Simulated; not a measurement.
For Ga (model structure, started from the hcp type, P6₃/mmc, No. 194, 2 atoms in the cell), LDA (PAW) gives:

| Quantity | Value |
|---|---|
| lattice constant a | 2.882 Å |
| lattice parameter c | 4.789 Å |
| bulk modulus | 63.2 GPa |
| cohesive energy | 3.38 eV/atom |

**Question.** What does r²SCAN (PAW) give for the same quantities?

**Answer.** 
- lattice constant a: 2.918 Å (goes up by 1.2 %)
- lattice parameter c: 4.874 Å (increases by 1.8 %)
- bulk modulus: 56.8 GPa (falls by 10 %)
- cohesive energy: 2.68 eV/atom (drops by 0.70 eV/atom)

Changes are worked out from the printed values.

Unless a cell is named, each level is at its own relaxed cell (LDA 17.23, r²SCAN 17.97 Å³/atom).

Caveats: the bulk modulus is −V dP/dV from two relaxed cells at ±2 % in volume (LDA, r²SCAN). The program's density-functional and Hartree–Fock values are scalar-relativistic unless marked +SOC, with PAW data made under PBE.

A model structure was made by putting elements into a prototype or built by hand; it is no filed structure, need not be a known phase, and can be a saddle point held by its symmetry.
